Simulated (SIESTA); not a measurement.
**SIESTA run on Zr₂HC (P3m1, 4 atoms in the cell): self-consistent single point**

Level of theory: GGA PBEsol, numerical atomic orbitals DZP, PseudoDojo PBEsol standard norm-conserving potentials (rewritten from UPF to PSML) run with SIESTA.

Input as run:

```
# files in the folder: Zr.psml H.psml C.psml (PseudoDojo PBEsol standard)
SystemName  Zr2HC
SystemLabel zr2hc

NumberOfAtoms                4
NumberOfSpecies              3
%block ChemicalSpeciesLabel
  1 40 Zr
  2 1 H
  3 6 C
%endblock ChemicalSpeciesLabel
LatticeConstant              3.341910 Ang
%block LatticeVectors
     1.000000000    0.000000000    0.000000000
    -0.500000000    0.866025417    0.000000000
     0.000000000    0.000000000    1.635322316
%endblock LatticeVectors
AtomicCoordinatesFormat      Ang
%block AtomicCoordinatesAndAtomicSpecies
     0.000000000    0.000000000    4.185009627  1
    -0.000001671    1.929453631    1.282822923  1
     0.000000000    0.000000000    2.118709968  2
     1.670956671    0.964725369    5.442255882  3
%endblock AtomicCoordinatesAndAtomicSpecies

XC.functional                GGA
XC.authors                   PBEsol
PAO.BasisSize                DZP
PAO.EnergyShift              0.01 Ry
MeshCutoff                   300 Ry
%block kgrid.MonkhorstPack
   13   0   0  0.0
    0  13   0  0.0
    0   0   7  0.0
%endblock kgrid.MonkhorstPack
OccupationFunction           FD
ElectronicTemperature        1160.45 K

MaxSCFIterations             150
SCF.Mixer.Method             Pulay
SCF.Mixer.Weight             0.25
SCF.Mixer.History            6
SCF.DM.Tolerance             1.0E-04
Diag.ParallelOverK           true
WriteForces                  true
```

The program printed (abridged):

```
reinit: Reading from file input.fdf

reinit: System Name: Zr2HC
reinit: System Label: zr2hc

coor:   Atomic-coordinates input format  =     Cartesian coordinates
coor:                                          (in Angstroms)

siesta: Atomic coordinates (Bohr) and species
siesta:      0.00000   0.00000   7.90852  1        1
siesta:     -0.00000   3.64614   2.42418  1        2
siesta:      0.00000   0.00000   4.00378  2        3
siesta:      3.15765   1.82307  10.28437  3        4

siesta: System type = bulk

initatomlists: Number of atoms, orbitals, and projectors:      4    56    49

siesta: ******************** Simulation parameters ****************************
redata: Spin configuration                          = none
redata: Time-Reversal Symmetry                      = T
redata: Number of Atomic Species                    =        3
redata: Mesh Cutoff                                 =   300.0000 Ry
redata: Net charge of the system                    =     0.0000 |e|
redata: Min. number of SCF Iter                     =        0
redata: Max. number of SCF Iter                     =      150
redata: SCF convergence failure will abort job
redata: SCF mix quantity                            = Hamiltonian
redata: Mix DM or H after convergence               =   F
redata: Recompute H after scf cycle                 =   F
redata: Mix DM in first SCF step                    =   T
redata: No kicks to SCF
redata: DM Mixing Weight for Kicks                  =     0.5000
redata: Require Harris convergence for SCF          =   F
redata: Harris energy tolerance for SCF             =     0.000100 eV
redata: Require DM convergence for SCF              =   T
redata: DM tolerance for SCF                        =     0.000100
redata: Require EDM convergence for SCF             =   F
redata: EDM tolerance for SCF                       =     0.001000 eV
redata: Require H convergence for SCF               =   T
redata: Hamiltonian tolerance for SCF               =     0.001000 eV
redata: Require (free) Energy convergence for SCF   =   F
redata: (free) Energy tolerance for SCF             =     0.000100 eV
redata: Using DFT-D3 dispersion                     =   F
redata: Using Saved Data (generic)                  =   F
redata: Method of Calculation                       = Diagonalization
redata: Electronic Temperature                      =  1160.4500 K
redata: Number of TDED substeps                     =        3
redata: Dynamics option                             = Single-point calculation
redata: Save all siesta data in one NC              =   F
redata: ***********************************************************************

%block SCF.Mixers
  Pulay
%endblock SCF.Mixers

%block SCF.Mixer.Pulay
  # Mixing method
  method pulay
  variant stable

  # Mixing options
  weight 0.2500
  weight.linear 0.2500
  history 6
%endblock SCF.Mixer.Pulay

DM_history_depth set to one: no extrapolation allowed by default for geometry relaxation
Size of DM history Fstack: 1
Total number of electrons:    29.000000
Total ionic charge:    29.000000

* ProcessorY, Blocksize:    1  57

* Orbital distribution balance (max,min):    56    56

 Kpoints in:          637 . Kpoints trimmed:          592

siesta: k-grid: Number of k-points = 592
siesta: k-points from Monkhorst-Pack grid
siesta: k-cutoff (effective) =    19.128 Ang
siesta: k-point supercell and displacements
siesta: k-grid:    13     0     0      0.000
siesta: k-grid:     0    13     0      0.000
siesta: k-grid:     0     0     7      0.000

diag: Algorithm                                     = D&C
diag: Parallel over k                               =   F
diag: Use parallel 2D distribution                  =   F
diag: Parallel block-size                           = 57
diag: Parallel distribution                         =     1 x     1
diag: Used triangular part                          = Lower
diag: Absolute tolerance                            =  0.100E-15
diag: Orthogonalization factor                      =  0.100E-05
diag: Memory factor                                 =  1.0000

superc: Internal auxiliary supercell:     7 x     7 x     5  =     245
superc: Number of atoms, orbitals, and projectors:    980  13720  12005

                        Single-point calculation

superc: Internal auxiliary supercell:     7 x     7 x     5  =     245
superc: Number of atoms, orbitals, and projectors:    980  13720  12005

outcell: Unit cell vectors (Ang):
        3.341910    0.000000    0.000000
       -1.670955    2.894179    0.000000
        0.000000    0.000000    5.465100

outcell: Cell vector modules (Ang)   :    3.341910    3.341910    5.465100
outcell: Cell angles (23,13,12) (deg):     90.0000     90.0000    120.0000
outcell: Cell volume (Ang**3)        :     52.8589
new_DM -- step:     1
Initializing Density Matrix...

Attempting to read DM from file... Failed...
DM filled with atomic data:

InitMesh: MESH = 32 x 32 x 60 = 61440
InitMesh: Mesh cutoff (required, used) =   300.000   333.126 Ry

stepf: Fermi-Dirac step function

        iscf     Eharris(eV)        E_KS(eV)     FreeEng(eV)     dDmax    Ef(eV) dHmax(eV)
   scf:    1    -2903.495697    -2928.132874    -2928.216584  1.744476 -5.271254 10.911215
   scf:    2    -2935.149105    -2933.886390    -2933.961867  0.206475 -5.656939  2.641286
   scf:    3    -2934.354762    -2934.176067    -2934.258380  0.041697 -5.683664  1.419180
   scf:    4    -2934.304067    -2934.261265    -2934.346544  0.039406 -5.778460  0.716791
   scf:    5    -2934.283785    -2934.277080    -2934.363300  0.016570 -5.804483  0.158376
   scf:    6    -2934.282352    -2934.280304    -2934.366098  0.011979 -5.831430  0.030509
   scf:    7    -2934.280252    -2934.280372    -2934.366103  0.002909 -5.834992  0.041078
   scf:    8    -2934.280484    -2934.280458    -2934.366186  0.000984 -5.834093  0.001413
   scf:    9    -2934.280470    -2934.280464    -2934.366186  0.000091 -5.834199  0.000906

SCF Convergence by DM+H criterion
max |DM_out - DM_in|         :     0.0000908327
max |H_out - H_in|      (eV) :     0.0009061487
SCF cycle converged after 9 iterations

Using DM_out to compute the final energy and forces

siesta: E_KS(eV) =            -2934.2805

siesta: E_KS - E_eggbox =     -2934.2805

siesta: Atomic forces (eV/Ang):
     1    0.000021   -0.000012    0.091736
     2    0.000007   -0.000004   -0.066339
     3    0.000001   -0.000000    0.038190
     4   -0.000029    0.000017   -0.059926
   Tot    0.000001   -0.000000    0.003661
   Max    0.091736
   Res    0.038586    sqrt( Sum f_i^2 / 3N )
   Max    0.091736    constrained

Stress tensor Voigt[x,y,z,yz,xz,xy] (kbar):       46.29       46.30       46.81       -0.00        0.00        0.01
(Free)E + p*V (eV/cell)    -2935.8993
Target enthalpy (eV/cell)    -2934.3662

siesta: Program's energy decomposition (eV):
siesta: Ebs     =      -729.655884
siesta: Eions   =      4549.631552
siesta: Ena     =      1006.656106
siesta: Ekin    =       904.457310
siesta: Enl     =       278.289075
siesta: Eso     =         0.000000
siesta: Edftu   =         0.000000
siesta: DEna    =        33.595123
siesta: DUscf   =         1.472080
siesta: DUext   =         0.000000
siesta: Ex      =      -558.816168
siesta: Ec      =       -50.302438
siesta: Exc     =      -609.118606
siesta: Eharris =     -2934.280470
siesta: Etot    =     -2934.280464
siesta: FreeEng =     -2934.366186

siesta: Atomic forces (eV/Ang):
siesta:      1    0.000021   -0.000012    0.091736
siesta:      2    0.000007   -0.000004   -0.066339
siesta:      3    0.000001   -0.000000    0.038190
siesta:      4   -0.000029    0.000017   -0.059926
siesta: ----------------------------------------
siesta:    Tot    0.000001   -0.000000    0.003661

siesta: Stress tensor (static) (eV/Ang**3):
siesta:     0.028894    0.000006    0.000000
siesta:     0.000006    0.028900   -0.000000
siesta:     0.000000   -0.000000    0.029218

siesta: Cell volume =         52.858916 Ang**3

siesta: Pressure (static):
siesta:                Solid            Molecule  Units
siesta:          -0.00031589         -0.00031875  Ry/Bohr**3
siesta:          -0.02900404         -0.02926657  eV/Ang**3
siesta:         -46.46958813        -46.89020998  kBar
```

The run converged in 9 iterations.

The starting cell comes from a database of computed structures (which also holds hypothetical and non-ambient phases and stackings), without a prior relaxation at this level. Values carry the incompleteness of an atom-centred basis. With a pressure of about -5 GPa the cell is away from its equilibrium volume at this level.

Cost on one core of a shared machine: roughly 40 s.
